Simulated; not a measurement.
# Fault energy of cubic Pt on sliding a {111} slip plane along <112>

Cell of 9 layers at fixed height, atoms free along the normal alone. Materials are held in the type named, stable or not.

Calculation: PBE (plane waves to 420 eV, PAW). No spin–orbit coupling.

| slide (a/6<112>) | γ (mJ/m²) |
|---|---|
| 0.2 | 85 |
| 0.4 | 205 |
| 0.5 | 245 |
| 0.6 | 280 |
| 0.8 | 305 |
| 1.25 | 375 |
| 1.5 | 515 |
| 1.75 | 570 |
